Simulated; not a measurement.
Worked example: self-consistent single point of InCuS₂ (I-42d, 8 atoms in the cell) in the unnamed code.

Method of the run: PBE (plane waves, PAW; the unnamed code).

```
InCuS2
1.0
   -2.77704     2.77704     5.59702
    2.77704    -2.77704     5.59702
    2.77704     2.77704    -5.59702
In Cu S
2 2 4
Direct
  0.50000   0.50000   0.00000
  0.25000   0.75000   0.50000
  0.75000   0.25000   0.50000
  0.00000   0.00000   0.00000
  0.87500   0.90380   0.52880
  0.09620   0.62500   0.97120
  0.37500   0.34620   0.47120
  0.65380   0.12500   0.02880
```

Reference input (self-consistent single point, DFT, PBE, plane waves, default PAW files): kpoints.mp_grid.grid = 8 8 8; kpoints.mp_grid.shift = 0.5 0.5 0.5; hamiltonian.xc = pbe; hamiltonian.pseudopotentials = {kind: paw} (the program's default PAW files); scf.occupations.method = cold; scf.occupations.width = 0.0037 Ry. This run's input differs from it in these lines:

Unnamed-code input:
```diff
@@ -15,3 +15,3 @@
 kpoints:
-  mp_grid: { grid: [8, 8, 8], shift: [0.5, 0.5, 0.5] }
+  mp_grid: { grid: [6, 6, 6], shift: [0.5, 0.5, 0.5] }
 hamiltonian:
```

The program printed (abridged):

```
SCF iter   1: F=—  HF=-28058.224099 eV  |F-HF|=—  |Δ(HF+E_count)|=         —  Δρ=8.47e-4  dr2=8.74e-4  ethr=1.77e-3  ⟨swp⟩=7.1  Hψ=5828  notcnv=0  defer=9
all-band conjugate gradients solve this SCF's bands
preconditioner: auto → Resta (q_TF=auto, 2.438 Å⁻¹)
SCF iter   2: F=—  HF=-28058.225482 eV  |F-HF|=—  |Δ(HF+E_count)|=   1.38e-3  S|Δr|=   6.66e-9  Δρ=8.94e-4  dr2=7.72e-4  ethr=9.93e-7  ⟨swp⟩=3.0  Hψ=3104  notcnv=0  defer=39
   [... lines left out ...]
SCF iter   4: F=—  HF=-28058.225527 eV  |F-HF|=—  |Δ(HF+E_count)|=   1.09e-4  S|Δr|=   1.23e-9  Δρ=8.62e-5  dr2=6.59e-6  ethr=1.34e-7  ⟨swp⟩=2.0  Hψ=1990  notcnv=0  defer=39
SCF iter   5: F=—  HF=-28058.225452 eV  |F-HF|=—  |Δ(HF+E_count)|=   7.51e-5  S|Δr|=  2.43e-10  Δρ=2.81e-5  dr2=9.98e-7  ethr=7.49e-9  ⟨swp⟩=2.0  Hψ=2126  notcnv=0  defer=39
SCF iter   6: F=-28058.225454 eV  HF=-28058.225454 eV  |F-HF|=5.44e-8  |Δ(HF+E_count)|=   1.34e-6  S|Δr|=  8.39e-11  Δρ=5.68e-6  dr2=5.42e-8  ethr=1.14e-10  ⟨swp⟩=8.4  Hψ=6845  notcnv=0
SCF 1 converged in 6 iterations: F = -28058.225454 eV  dr2 = 5.42e-8
Stability not checked (fill_not_monotonic)
Free energy (F): -28058.225454 eV
F+E_penalty+E_count: -28058.225454 eV  (lagrangian_ev)
Internal energy: -28058.225454 eV  (E = F + TS)
E sigma→0 (E₀):  -28058.225454 eV
Fermi energy:    8.033305 eV
--- Forces (eV/Å), atoms counted from 1 ---
  atom   1  In     0.00000000     0.00000000     0.00000000
  atom   2  In     0.00000000    -0.00000000    -0.00000000
  atom   3  Cu     0.00000000     0.00000000     0.00000000
  atom   4  Cu     0.00000000    -0.00000000     0.00000000
   [... lines left out ...]
  atom   8  S      0.00000000     0.08003485     0.00000000
--- Stress (GPa, compression-positive) ---
        0.871239      -0.000000       0.000000
       -0.000000       0.871239      -0.000000
        0.000000      -0.000000       0.813401
  P = ⅓ Tr σ = 0.8520 GPa (8.520 kbar)
  The stress holds the Pulay correction. Without it, at fixed plane waves, as pw.x and ABINIT print it: P = 0.8078 GPa
```

The run converged in 6 iterations. Against the reference run the free energy hardly moves (within 1 meV/atom), the pressure stays at 0.85 GPa, the largest force stays at 0.080 eV/Å and the gap on the mesh goes from 0.312 to 0.425 eV.

The starting cell comes from a database of computed structures (which also holds hypothetical and non-ambient phases and stackings), without a prior relaxation at this level. Its lattice was rescaled by a random factor within 2.5 % of one. The unnamed code's pressure includes its estimate of the finite-basis (Pulay) stress. Both half-shifted meshes miss Γ, where this chalcopyrite has its direct gap, so both gaps are too large and neither is converged in the mesh. The denser mesh comes closer to Γ and gives the smaller gap.
